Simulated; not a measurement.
# Point defect Nb on the Zr site + O interstitial in metastable polar orthorhombic ZrO2

The numbers are results of PBE, PAW (plane waves to 420 eV), not measurements. A supercell of 96 sites (2×2×2 repeats of a cell of 12 atoms) was used; the energies come from a 2×2×2 shifted sampling of its zone. Sites at the start: the Zr site; void 2.36 Å away. Energies of charged states are corrected for periodic images (point charge plus alignment at distant sites). Dielectric constants: PBE linear response of the host. Finite-size and sampling errors can reach tenths of an eV here.  Spin–orbit coupling is left out. Each state is the lowest found from its start.

Formation energies E_f are given with the Fermi level at the valence-band maximum. Chemical conditions: O-rich (Δμ(O) = 0.00 eV, Δμ(Zr) = -10.19 eV, Δμ(Nb) = -9.27 eV, bounded by Nb2O5 (C2/c); only phases computed here count, gases as isolated molecules at 0 K). Reference phases: Nb: bcc Nb, O: O2 molecule in a box, Zr: hcp Zr.

In at least one state atoms left their starting sites on relaxation (a large move, or an atom on the emptied site), so the name describes the start.

The name describes the start; the neighbours show where the atoms ended.

Charges with a result: +1, 0, −1. Others weren't obtained, and one of them could lie lower, also by skipping a charge.

```csv
charge,moment (μB),point group,largest move off a lattice site (Å),neighbours of the last O atom of the defect at the end (Å),image correction with alignment (eV),"E_f, O-rich (eV)"
+1,not spin-polarised,C1,0.74,"O 1.46, Zr 2.13, Zr 2.18",0.12,0.95
0,1.0,C1,1.04,"O 2.10, Zr 2.13, Zr 2.15, Nb 2.31, O 2.36, O 2.45, O 2.49",0.00,2.51
−1†,not spin-polarised,–,1.31,"Nb 2.12, Zr 2.13, Zr 2.14, O 2.35, O 2.37, O 2.45, O 2.52",-0.06,–
```

† Not settled in this cell, so no level is given: charge −1: a large or scattered potential alignment.

Point groups are those of the whole cell at tolerances of 0.03 and 0.1 Å ("near" where only the looser one holds); none is given for unsettled states.

Transition levels above the valence-band maximum: ε(+1/0) = 1.56 eV. With a charge missing or unsettled, these needn't be thermodynamic levels.

Flagged in the runs: a doubtful potential alignment, a host whose relaxation on this sampling wasn't shown to rest, a strain field that reaches the edge of the cell.
